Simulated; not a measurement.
System: antifluorite Li₂Te. Method: r²SCANh (plane waves, PAW).

Numerical settings: plane-wave cutoff 520 eV, 8×8×8 k mesh, Fermi–Dirac smearing 0.01 eV, scalar-relativistic PAW data made under PBE.

Cell (relaxed at this level):

```
CELL_PARAMETERS angstrom
      0.00000     3.25136     3.25136
      3.25136     0.00000     3.25136
      3.25136     3.25136     0.00000
ATOMIC_POSITIONS crystal
  Li 0.25000 0.25000 0.25000
  Li 0.75000 0.75000 0.75000
  Te 0.00000 0.00000 0.00000
```

Problem. Give the computed bulk modulus, band gap, smallest direct gap on the k points sampled and pressure derivative B′ of the bulk modulus.

Solution. 
bulk modulus: 27.1 GPa
band gap: 3.40 eV (on the SCF k mesh)
smallest direct gap on the k points sampled: 4.31 eV
pressure derivative B′ of the bulk modulus: 3.9

Spin–orbit coupling is not included; with these elements it can move the gap by several tenths of an eV or more.

Computed values are for the static lattice.

The result took around 29 core-minutes (rough).

The program is a first-principles code.
